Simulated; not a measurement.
# A computed series for Pt: response to strain

The parent structure is Pt in the fcc (Cu type) structure (space group Fm-3m, No. 225; a = 3.972 Å; relaxed with 0.1 eV smearing). Axes: x, y, z lie along the cube axes.

Strains are applied to the cell and any free atomic positions relax; under biaxial strain the out-of-plane vector relaxes too; under stress the whole cell relaxes.

Computed with plane-wave PAW DFT at the PBE level (unnamed code 420 eV), without spin-orbit coupling, earlier PAW set.

Notes on the quantities. energy relative to the base: free energy F; pressure: mean of the normal stresses, compression positive.

```json
[
 {"case": "base", "volume per atom": "15.66 Å³", "energy relative to the base": "0 meV/atom", "pressure": "0.0 GPa", "space group": "Fm-3m (No. 225)"},
 {"case": "biaxial strain −4.02 %, plane normal [001], relaxed out of plane", "volume per atom": "?", "energy relative to the base": "?", "pressure": "?", "space group": "I4/mmm (No. 139)"},
 {"case": "biaxial strain −2.48 %, plane normal [111], relaxed out of plane", "volume per atom": "15.35 Å³", "energy relative to the base": "+21 meV/atom", "pressure": "6.2 GPa", "space group": "R-3m (No. 166)"},
 {"case": "isotropic strain +2.20 %", "volume per atom": "16.72 Å³", "energy relative to the base": "+48 meV/atom", "pressure": "-13.4 GPa", "space group": "Fm-3m (No. 225)"},
 {"case": "tensor shear ε_xz = −3.25 %", "volume per atom": "15.65 Å³", "energy relative to the base": "+16 meV/atom", "pressure": "1.1 GPa", "space group": "Immm (No. 71)"},
 {"case": "uniaxial stress, 3 GPa tension along x", "volume per atom": "15.74 Å³", "energy relative to the base": "+3.2 meV/atom", "pressure": "–", "space group": "I4/mmm (No. 139)"}
]
```

**Question.** Some entries are withheld; estimate them.

**Answer.** 
- biaxial strain −4.02 %, plane normal [001], relaxed out of plane, volume per atom: 15.25 Å³
- biaxial strain −4.02 %, plane normal [001], relaxed out of plane, energy relative to the base: +45 meV/atom
- biaxial strain −4.02 %, plane normal [001], relaxed out of plane, pressure: 8.3 GPa

Beyond what the load breaks, stability against distortions was not tested. The final runs are not spin-polarised. Pt lies near a magnetic instability that expansion can trigger; it was not tested.
